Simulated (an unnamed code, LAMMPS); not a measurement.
**Σ145 (980) [001] symmetric tilt, annealed from start 1, in Si (diamond structure)**

Cell 65.87 × 16.41 × 25.87 Å, Si1368, 1368 atoms. Prepared with modified Tersoff potential of Kumagai et al. (Si.tersoff.mod) (LAMMPS): 40 ps at 1250 K, cooling over 40 ps and minimisation with the cell free along the normal, at the potential's lattice parameter; then scaled to the PBE one. 

Calculation: PBE, support functions at accuracy medium on the grid of 420 eV (PAW; the unnamed code).

Basis: localised support functions (accuracy medium) on a full density matrix. k-points: zone centre alone; occupations: Fermi-Dirac, 0.020 eV; spin polarisation not allowed. No spin-orbit coupling.

The relaxation was stopped after a set number of steps, with force components up to 0.403 eV/Å left.

energy over the perfect crystal(s), per atom: 94 meV/atom
boundary energy (mean of two; the reference samples k-space alike but not identically): 0.95 J/m²
electronic character of the cell: no gap resolved at this smearing
coordination (neighbours within 2.828 Å): 0.8 % 3-fold, 95.7 % 4-fold, 3.4 % 5-fold, 0.1 % 6-fold
Si-Si bonds, mean ± spread: 2.380 ± 0.054 Å
bond angles, mean ± spread: 109.0° ± 9.4°
pressure: -0.03 GPa
cost of the final run: around 4 core-hours (rough), 16 SCF iterations, 28 GiB
